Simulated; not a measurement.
N on the 1x1 (100) surface of rock-salt TiC (cut with top plane C + Ti), one in a 2x2 cell: adsorption energies (eV for each) against ½ N2(g) (plane waves, PAW). Structures relaxed with PBE; the other functionals are single points on them, with slab and gas at the same level. No dispersion, zero-point or thermal terms. Rows are starts at which the adsorbate stayed.

Model: 33-atom slab, 6.6 Å thick at the start under the adsorbate (thin: gaps and levels are the slab's own), 5x5x1 mesh, Fermi-Dirac 0.1 eV, dipole correction, 16 atoms held, the rest relaxed; each run with such symmetry as its start has; spin where the adsorbate may keep a moment, no spin-orbit, no U, no dispersion correction.

```tsv
site	PBE	RPBE	r2SCAN
top C	0.23	0.49	0.13
top Ti	4.49	4.52	4.35
hollow C-C-Ti-Ti	0.63	0.90	0.69
bridge C-Ti (span 2.2 Å)	-0.01	0.19	-0.01
```

RPBE moves the energies by 0.19 eV on average against PBE and puts 'bridge C-Ti (span 2.2 Å)' lowest, as PBE does. r2SCAN moves the energies by -0.04 eV on average against PBE and puts 'bridge C-Ti (span 2.2 Å)' lowest, as PBE does.

The program is a quantum-chemistry and plane-wave code.
